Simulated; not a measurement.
Given:

```
MgS
1.0
    3.77487     0.00000     0.00000
    1.88743     3.26913     0.00000
    1.88743    -1.08971     2.98676
Mg S
1 1
Direct
  0.00000   0.00000   0.00000
  0.00000   0.50000   0.50000
```

No spin polarisation.

Level of theory: PBE (plane waves to 420 eV, PAW, no SOC). Settings: 11×11×11 k-points, 0.05 eV Fermi–Dirac smearing.

Problem. What valence-band top at Γ (three highest levels, from the VBM) does the calculation give?

Solution. 0.00, -0.26, -0.26 eV.

Problem. What pressure (mean of the normal stresses, compression positive) does the calculation give?

Solution. -2.10 GPa.

Problem. What gap character does the calculation give?

Solution. Indirect, Γ → F.

The cells carry an imposed strain or load. Stability against distortions was not tested. The cell was made from MgS in the rock salt structure (space group Fm-3m, No. 225) by this change: biaxial strain +2.08 %, plane normal [111], relaxed out of plane.

The program is a first-principles code.
